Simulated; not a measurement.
# HgF2: energy against strain

HgF2 (fluorite, Fm-3m, 14.160 Å³/atom and stress up to 0.01 GPa in the relaxed cell, cube axes along x, y and z) under a strain ε along a cube axis (axis z), the other axes held. PBEsol in a plane-wave DFT program (PAW, default set), 420 eV, 10×10×10 Γ-centred mesh, Fermi-Dirac smearing 0.05 eV; ions are relaxed, or left where forces stay under 0.02 eV/Å, within the symmetry of each cell.

Here s stands for strain and y for E less E0.

```
strain (%)  E less E0 (meV/atom)
----------  --------------------
-1.50                       1.58
-1.00                       0.70
-0.50                       0.18
0.00                        0.00
0.50                        0.15
1.00                        0.65
1.50                        1.48
3.00                           ?
```

Fit y of the 7 rows that show it with a parabola. Least squares gives y = -0.004 - 0.0307·s + 0.6814·s². Residuals (row less fit): 0.005, -0.008, -0.002, 0.004, -0.001, 0.003, -0.003; standard error 0.006 (degrees of freedom: 4). Twice the quadratic coefficient over the volume, 2 × 0.6814 meV × 10⁴ × 0.1602 / 14.160 Å³, is the elastic constant C11 = 154.2 ± 0.6 GPa (± standard error of the fit, which holds the terms cut off).

Question: Predict the withheld y at s = 3.00 from the fit, and compare with the calculation.

Answer: y = -0.004 - 0.0307 × 3.0 + 0.6814 × 3.0² = 6.037 meV/atom. The calculation gives 5.78 meV/atom, 0.257 meV/atom below the prediction (4.4 % of the range of y in the table). The row lies outside the fitted rows, so this is an extrapolation. The scatter of the fitted rows lies at the last printed digit.

A polynomial of degree 3 through the 12 other runs of the series gives 5.81 there, so most of the miss is curvature that the fit leaves out. The start is a measured cell from the literature; how it stands against other phases or cation orders wasn't checked. Spin-orbit coupling is left out, which can shift these values for the heavy elements here. Rows are the converged runs of the series near zero and its far end, less any whose ions stayed unrelaxed beside relaxed ones; series whose fitted rows scatter by over a few per cent of the range, as at a crossing or softening among them, aren't shown in this form. Most that stay on the fit to the last digits aren't either.
